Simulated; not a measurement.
Start of a relaxation of a one-dimensional KBr body, 8 atoms a period, form 2:

```
CELL_PARAMETERS angstrom
     15.50000     0.00000     0.00000
      0.00000    15.50000     0.00000
      0.00000     0.00000     6.30000
ATOMIC_POSITIONS crystal
  K  0.63939 0.50000 0.00000
  Br 0.50000 0.63939 0.00000
  K  0.36061 0.50000 0.00000
  Br 0.50000 0.36061 0.00000
  Br 0.63939 0.50000 0.50000
  K  0.50000 0.63939 0.50000
  Br 0.36061 0.50000 0.50000
  K  0.50000 0.36061 0.50000
```

These are PBE (plane waves to 420 eV, PAW) values and carry that method's errors. Mesh 1×1×48. No spin polarisation. It repeats along c; a and b span vacuum. A hypothetical model. Values not marked SOC lack spin–orbit coupling. Fermi–Dirac width 0.02 eV. Atoms and the period are free.

**Question.** What does it relax into, and how much energy is released?

**Answer.** The free energy falls by 0.270 eV a period.

```
CELL_PARAMETERS angstrom
     15.50000     0.00000     0.00000
      0.00000    15.50000     0.00000
      0.00000     0.00000     6.40655
ATOMIC_POSITIONS crystal
  K  0.64292 0.50000 0.00000
  Br 0.50000 0.65427 0.00000
  K  0.35708 0.50000 0.00000
  Br 0.50000 0.34573 0.00000
  Br 0.65427 0.50000 0.50000
  K  0.50000 0.64292 0.50000
  Br 0.34573 0.50000 0.50000
  K  0.50000 0.35708 0.50000
```
